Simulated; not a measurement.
Cell and atoms of liquid or glassy (it is in mid-quench) Si₃₀N₄₀Cu: The frame is taken from the quench, at a set temperature of 2392 K (mean kinetic temperature of the ramp that ends there 2807 K), run with the CHGNet potential and a short-range wall. N atoms were pushed apart under 1.9 Å during the dynamics, to hinder bonds among them. The volume is set by the preparation, not predicted. It is a model cell: composition and starting density were chosen by hand, and all elements were melted together. Levels lie close to the Fermi energy in this frame, and no moments were tried. The stretch lasted under a few ps.

```xyz
71
Lattice="9.2859 0.0000 0.0000 0.0000 9.2859 0.0000 0.0000 0.0000 9.2859" Properties=species:S:1:pos:R:3 pbc="T T T"
Si     8.5975     0.3479     7.1252
Si     5.6179     5.8395     1.4199
Si     0.8719     0.1981     1.7483
Si     4.3142     0.3702     0.9417
Si     1.5024     9.2439     8.5442
Si     0.2421     5.2106     0.1326
Si     2.8642     2.4151     1.6759
Si     6.8349     5.8507     4.3043
Si     4.1463     8.5540     6.6061
Si     6.3074     0.9648     5.5520
Si     8.2444     2.0995     0.8123
Si     0.3840     3.6179     2.3635
Si     2.0643     6.4208     6.8215
Si     6.3809     7.8682     2.4181
Si     3.3329     5.1409     8.9571
Si     2.0204     0.0903     4.4057
Si     3.8073     7.0628     4.2185
Si     0.5563     6.4985     4.1557
Si     5.3223     4.9461     6.0192
Si     5.0335     0.3766     3.8026
Si     8.6558     9.0695     4.4463
Si     7.6937     7.5263     8.9021
Si     6.7066     3.1990     3.2748
Si     2.8197     5.5732     2.4807
Si     5.6988     2.7705     0.3939
Si     3.6420     2.6749     4.7959
Si     8.2949     6.7390     6.5519
Si     6.0298     0.3838     8.3464
Si     2.4395     4.3379     4.9134
Si     1.1478     2.1474     6.3424
N      6.9289     1.7578     8.9351
N      8.2993     6.1085     8.1769
N      5.2431     0.7498     6.7582
N      6.7906     6.1124     6.0635
N      5.8871     4.0185     1.7351
N      0.8695     0.6787     5.5146
N      2.2477     4.1536     3.1626
N      2.4885     9.2602     0.9543
N      7.2005     8.4728     7.6010
N      1.1075     5.3533     1.6027
N      8.3815     6.2154     3.6509
N      7.8372     1.5544     5.7195
N      6.8504     8.9759     3.8870
N      3.6068     8.7278     4.7378
N      1.7652     5.6268     8.4210
N      7.8687     2.4219     2.3355
N      0.0217     7.7324     5.6973
N      8.8491     3.7216     0.7848
N      5.7827     4.2753     8.5070
N      2.9208     1.3423     3.9092
N      4.8745     8.6454     2.2364
N      4.0678     6.1586     1.4154
N      5.5691     6.6012     3.5400
N      2.2900     6.8723     3.6629
N      9.2489     0.1150     0.2163
N      3.8594     6.4135     6.0858
N      2.4896     8.2243     7.3275
N      5.2584     2.1114     4.3489
N      4.0612     4.2831     4.9844
N      2.5185     3.1494     6.1277
N      0.2474     8.6724     3.0301
N      4.4151     1.8374     1.3986
N      1.1138     5.7423     5.4922
N      4.6307     4.4643     7.5465
N      1.6407     1.3986     7.8677
N      1.2151     1.9720     2.4118
N      6.7549     6.9302     1.0302
N      3.2373     3.5649     0.0939
N      6.4351     4.2358     4.5209
N      4.9115     8.7719     9.0312
Cu     3.1479     2.1578     8.0414
```

All values below come from PBE, scalar-relativistic without spin-orbit coupling (plane waves to 420 eV, PAW). Sampling: the zone centre alone; Fermi-Dirac width 0.1 eV; no spin polarisation, though the count of electrons is odd. One k-point is coarse where levels lie close to the Fermi energy, as here: forces can move by some tenths of an eV/Å on a denser mesh.

Problem. What static pressure (without the ions' kinetic part) does the frame have on this sampling and cutoff?

Solution. 5.79 GPa

Problem. List the forces that the calculation returns.

Solution. 
```json
[
 {"atom": "Si1", "Fx": "0.48", "Fy": "0.52", "Fz": "-2.15"},
 {"atom": "Si2", "Fx": "1.43", "Fy": "-8.56", "Fz": "0.53"},
 {"atom": "Si3", "Fx": "2.49", "Fy": "2.40", "Fz": "-1.34"},
 {"atom": "Si4", "Fx": "-4.83", "Fy": "-8.42", "Fz": "1.56"},
 {"atom": "Si5", "Fx": "1.85", "Fy": "-2.35", "Fz": "1.21"},
 {"atom": "Si6", "Fx": "1.61", "Fy": "-0.32", "Fz": "-1.66"},
 {"atom": "Si7", "Fx": "-2.15", "Fy": "2.36", "Fz": "-0.79"},
 {"atom": "Si8", "Fx": "4.51", "Fy": "-0.56", "Fz": "1.41"},
 {"atom": "Si9", "Fx": "-3.09", "Fy": "-1.56", "Fz": "0.65"},
 {"atom": "Si10", "Fx": "1.14", "Fy": "2.67", "Fz": "-2.36"},
 {"atom": "Si11", "Fx": "0.93", "Fy": "-0.30", "Fz": "-3.62"},
 {"atom": "Si12", "Fx": "1.49", "Fy": "0.93", "Fz": "-1.06"},
 {"atom": "Si13", "Fx": "1.98", "Fy": "2.16", "Fz": "1.29"},
 {"atom": "Si14", "Fx": "-0.37", "Fy": "1.72", "Fz": "3.71"},
 {"atom": "Si15", "Fx": "0.89", "Fy": "-0.27", "Fz": "-0.53"},
 {"atom": "Si16", "Fx": "-1.53", "Fy": "0.12", "Fz": "0.17"},
 {"atom": "Si17", "Fx": "3.22", "Fy": "-0.35", "Fz": "3.55"},
 {"atom": "Si18", "Fx": "1.67", "Fy": "3.20", "Fz": "-0.56"},
 {"atom": "Si19", "Fx": "-0.47", "Fy": "1.39", "Fz": "0.26"},
 {"atom": "Si20", "Fx": "-2.97", "Fy": "-0.76", "Fz": "-3.22"},
 {"atom": "Si21", "Fx": "-0.75", "Fy": "1.17", "Fz": "1.92"},
 {"atom": "Si22", "Fx": "0.02", "Fy": "-1.09", "Fz": "2.68"},
 {"atom": "Si23", "Fx": "-3.32", "Fy": "0.67", "Fz": "-2.24"},
 {"atom": "Si24", "Fx": "-3.77", "Fy": "2.03", "Fz": "-3.81"},
 {"atom": "Si25", "Fx": "-2.59", "Fy": "6.49", "Fz": "0.69"},
 {"atom": "Si26", "Fx": "2.48", "Fy": "-6.13", "Fz": "-1.24"},
 {"atom": "Si27", "Fx": "-3.01", "Fy": "-2.25", "Fz": "0.21"},
 {"atom": "Si28", "Fx": "1.97", "Fy": "0.21", "Fz": "-3.35"},
 {"atom": "Si29", "Fx": "-6.11", "Fy": "6.18", "Fz": "0.62"},
 {"atom": "Si30", "Fx": "-0.70", "Fy": "-1.55", "Fz": "2.12"},
 {"atom": "N31", "Fx": "-0.29", "Fy": "-0.73", "Fz": "1.44"},
 {"atom": "N32", "Fx": "2.44", "Fy": "0.33", "Fz": "2.15"},
 {"atom": "N33", "Fx": "-2.92", "Fy": "-1.70", "Fz": "2.47"},
 {"atom": "N34", "Fx": "-0.79", "Fy": "0.13", "Fz": "-1.36"},
 {"atom": "N35", "Fx": "1.06", "Fy": "0.07", "Fz": "1.75"},
 {"atom": "N36", "Fx": "-0.53", "Fy": "-0.55", "Fz": "-2.59"},
 {"atom": "N37", "Fx": "0.34", "Fy": "-3.26", "Fz": "2.32"},
 {"atom": "N38", "Fx": "-1.81", "Fy": "0.75", "Fz": "-0.89"},
 {"atom": "N39", "Fx": "0.28", "Fy": "1.36", "Fz": "0.60"},
 {"atom": "N40", "Fx": "0.31", "Fy": "0.55", "Fz": "1.17"},
 {"atom": "N41", "Fx": "-4.06", "Fy": "-1.47", "Fz": "-1.49"},
 {"atom": "N42", "Fx": "1.26", "Fy": "-2.59", "Fz": "1.37"},
 {"atom": "N43", "Fx": "0.93", "Fy": "0.11", "Fz": "-0.18"},
 {"atom": "N44", "Fx": "4.87", "Fy": "-1.91", "Fz": "2.20"},
 {"atom": "N45", "Fx": "-0.34", "Fy": "1.01", "Fz": "-2.52"},
 {"atom": "N46", "Fx": "-0.97", "Fy": "-1.49", "Fz": "5.83"},
 {"atom": "N47", "Fx": "-2.08", "Fy": "2.30", "Fz": "-1.97"},
 {"atom": "N48", "Fx": "0.68", "Fy": "0.28", "Fz": "-3.46"},
 {"atom": "N49", "Fx": "-1.88", "Fy": "-0.89", "Fz": "-0.19"},
 {"atom": "N50", "Fx": "2.90", "Fy": "4.45", "Fz": "-1.40"},
 {"atom": "N51", "Fx": "0.25", "Fy": "2.89", "Fz": "2.74"},
 {"atom": "N52", "Fx": "-5.81", "Fy": "-0.96", "Fz": "-2.50"},
 {"atom": "N53", "Fx": "-2.04", "Fy": "1.26", "Fz": "-2.42"},
 {"atom": "N54", "Fx": "-1.00", "Fy": "-1.19", "Fz": "-2.98"},
 {"atom": "N55", "Fx": "-1.13", "Fy": "-0.87", "Fz": "2.01"},
 {"atom": "N56", "Fx": "1.35", "Fy": "2.58", "Fz": "-1.25"},
 {"atom": "N57", "Fx": "-0.53", "Fy": "-1.33", "Fz": "0.34"},
 {"atom": "N58", "Fx": "3.11", "Fy": "-3.66", "Fz": "-0.61"},
 {"atom": "N59", "Fx": "2.60", "Fy": "2.48", "Fz": "-1.74"},
 {"atom": "N60", "Fx": "-1.88", "Fy": "-1.71", "Fz": "-0.89"},
 {"atom": "N61", "Fx": "0.84", "Fy": "-0.35", "Fz": "2.70"},
 {"atom": "N62", "Fx": "3.56", "Fy": "4.66", "Fz": "1.21"},
 {"atom": "N63", "Fx": "3.28", "Fy": "-5.27", "Fz": "3.48"},
 {"atom": "N64", "Fx": "2.08", "Fy": "0.41", "Fz": "3.42"},
 {"atom": "N65", "Fx": "-2.77", "Fy": "2.88", "Fz": "-2.31"},
 {"atom": "N66", "Fx": "-0.16", "Fy": "0.58", "Fz": "-3.65"},
 {"atom": "N67", "Fx": "2.99", "Fy": "2.77", "Fz": "-1.46"},
 {"atom": "N68", "Fx": "-1.24", "Fy": "-3.39", "Fz": "3.58"},
 {"atom": "N69", "Fx": "1.39", "Fy": "0.23", "Fz": "1.52"},
 {"atom": "N70", "Fx": "-0.25", "Fy": "-1.27", "Fz": "-1.93"},
 {"atom": "Cu71", "Fx": "3.47", "Fy": "2.74", "Fz": "0.85"}
]
```
(forces in eV/Å)
